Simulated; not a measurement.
Structures of equal composition on the (111) surface of fcc Cu: a layer of Co in place of the second plane; a layer of Co in place of the third plane. The slabs share one bottom face, and each structure is named by its start. These are constructed structures in small cells; real faces may alloy, dewet or reconstruct in larger ones, and not all known structures of the face are among them. Slabs of about 11 Å, Fermi-Dirac smearing of 0.1 eV. Bottom of the slabs: a bare face, its two planes held. Relaxed from the named starts with such symmetry as they have, on meshes of like density; energies extrapolated to zero smearing; spin only where a row says so; no spin-orbit coupling, no U. Brackets mark spin-polarised runs, whose order is one that fits the cell.

These are PBE (plane waves to 420 eV, PAW) values and carry that method's errors.

Question: Order them by energy per 1x1 cell (lowest first) at the level PBE.

Answer: a layer of Co in place of the third plane (0.000 eV [spin, 1.6 μB a cell]), a layer of Co in place of the second plane (0.068 eV [spin, 1.6 μB a cell])
